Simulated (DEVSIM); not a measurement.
Structure: Au/ZrO2/n-Ge capacitor, at 300 K.

| layer (left to right) | material | thickness (nm) | Nd (cm⁻³) |
|---|---|---|---|
| 1 | ZrO2 | 22.0 | - |
| 2 | Ge | 16000 | 1.3e15 |

Metal gate on the left, work function 5.1 eV. Fixed charge at the semiconductor interface 0 cm⁻² (in units of +e); no interface traps.

This is a model device: material constants are rounded textbook-type values typed into the input, and sizes, dopings and lifetimes were drawn at random. Values at 300 K; Nc and Nv go as T^1.5, mobilities as T to minus their exponent, the gap by Varshni's rule with the affinity fixed.

```
parameter         ZrO2        Ge
----------------  ----  --------
gap (eV)           5.7     0.664
affinity (eV)      2.6         4
permittivity        25        16
Nc (cm⁻³)            -   1.04e19
Nv (cm⁻³)            -      6e18
Varshni α (eV/K)     -  0.000477
Varshni β (K)        -       235
```

Model (solved in DEVSIM): 1D Poisson equation in equilibrium, Boltzmann statistics, complete ionisation; no quantum confinement or tunnelling. Metal contacts follow the ideal Schottky-Mott rule: no Fermi-level pinning, no interface dipoles.

Base results: flat-band voltage (V) 0.87; threshold voltage (band bending 2φF) (V) 0.64; minimum of the low-frequency capacitance (μF/cm²) 0.0355.

Problem. What follows from this one change: temperature 300 → 400 K?

Solution. flat-band voltage 0.87 → 0.79 V; threshold voltage (band bending 2φF) 0.64 → 0.76 V; minimum of the low-frequency capacitance 0.0355 → 0.124 μF/cm².

Problem. What follows from this one change: fixed charge 0 → -1.29e+12 cm^-2?

Solution. flat-band voltage 0.87 → 1.07 V; threshold voltage (band bending 2φF) 0.64 → 0.85 V; minimum of the low-frequency capacitance little changed (0.0356 μF/cm²).

Problem. What follows from this one change: interface trap density 0 → 3e+11 cm^-2 eV^-1?

Solution. flat-band voltage little changed (0.87 V); threshold voltage (band bending 2φF) little changed (0.64 V); minimum of the low-frequency capacitance 0.0355 → 0.0783 μF/cm².

Problem. What follows from this one change: gate work function 5.1 → 4.8 eV?

Solution. flat-band voltage 0.87 → 0.57 V; threshold voltage (band bending 2φF) 0.64 → 0.34 V; minimum of the low-frequency capacitance little changed (0.0355 μF/cm²).
